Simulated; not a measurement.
A self-consistent single point of TiO (P1, 2 atoms in the cell) with the unnamed code.

Level of theory: PBEsol+U, PAW files made with PBE (plane waves; the unnamed code).

```
TiO
1.0
    2.81016     0.00000     0.00000
   -1.40508     2.43367     0.00000
    0.00000     0.00000     2.82385
Ti O
1 1
Direct
  0.67449   0.34185   0.99254
  0.99218   0.99149   0.50746
```

Reference input (self-consistent single point, DFT, PBEsol, plane waves, PAW files made with PBE): kpoints.mp_grid.grid = 11 11 10; hamiltonian.xc = pbesol; hamiltonian.pseudopotentials = {kind: paw} (the program's default PAW files); scf.occupations.method = fermi_dirac; scf.occupations.width = 0.1 eV. This run's input differs from it in these lines:

Unnamed-code input:
```diff
@@ -13,2 +13,6 @@
   pseudopotentials: { paw: { folder: ./paw }, kind: paw }
+  hubbard:
+    sites:
+      - { species: Ti, l: d, u_eff: 3.0 }
+    projectors: ortho-atomic
 scf:
```

The program printed (abridged):

```
SCF iter   1: F=—  HF=-3034.613731 eV  |F-HF|=—  |Δ(HF+E_count)|=         —  Δρ=1.07e-1  dr2=1.96e0  ethr=3.10e-3  ⟨swp⟩=4.8  Hψ=38660  notcnv=0
all-band conjugate gradients solve this SCF's bands
preconditioner: auto → none
SCF iter   2: F=—  HF=-3034.461452 eV  |F-HF|=—  |Δ(HF+E_count)|=   1.52e-1  Δρ=3.64e-2  dr2=1.82e-1  ethr=3.10e-3  ⟨swp⟩=2.2  Hψ=17601  notcnv=0
   [... lines left out ...]
SCF iter   7: F=—  HF=-3034.545098 eV  |F-HF|=—  |Δ(HF+E_count)|=   1.41e-6  Δρ=5.51e-5  dr2=5.10e-7  ethr=4.48e-8  ⟨swp⟩=2.0  Hψ=13302  notcnv=0
SCF iter   8: F=-3034.545098 eV  HF=-3034.545098 eV  |F-HF|=1.85e-8  |Δ(HF+E_count)|=   5.00e-8  Δρ=1.22e-5  dr2=2.30e-8  ethr=5.56e-10  ⟨swp⟩=5.7  Hψ=34385  notcnv=0
the last iteration of the SCF fills more bands at one k-point than at another …
SCF 1 converged in 8 iterations: F = -3034.545098 eV  dr2 = 2.30e-8
Free energy (F): -3034.545098 eV
Internal energy: -3034.541773 eV  (E = F + TS)
E sigma→0 (E₀):  -3034.543436 eV
Entropy (-TS):   -0.003325 eV (-1.662 meV/atom)
Fermi energy:    17.117304 eV
--- Forces (eV/Å), atoms counted from 1 ---
  atom   1  Ti    -0.16383772    -0.36617626     0.49199858
  atom   2  O      0.16382787     0.36614941    -0.49181644
--- Stress (GPa, compression-positive) ---
       -0.628638      -0.092261      -0.244396
       -0.092261       0.296187      -0.581820
       -0.244397      -0.581821      -3.175052
  P = ⅓ Tr σ = -1.1692 GPa (-11.692 kbar)
  The stress holds the Pulay correction. Without it, at fixed plane waves, as pw.x and ABINIT print it: P = -1.6279 GPa
Occupation matrices written to occupation_matrices
```

The run converged in 8 iterations. Against the reference run the pressure goes from -5.78 to -1.17 GPa and the largest force goes from 0.607 to 0.635 eV/Å.

The starting cell comes from a database of computed structures (which also holds hypothetical and non-ambient phases and stackings), without a prior relaxation at this level. Its atoms were displaced at random from the sites of space group no. 187. Spin polarisation is off, so a magnetic state, if there is one, cannot be reached. The U value is a test value, and with U on an open shell several self-consistent states can exist. The unnamed code's pressure includes its estimate of the finite-basis (Pulay) stress.
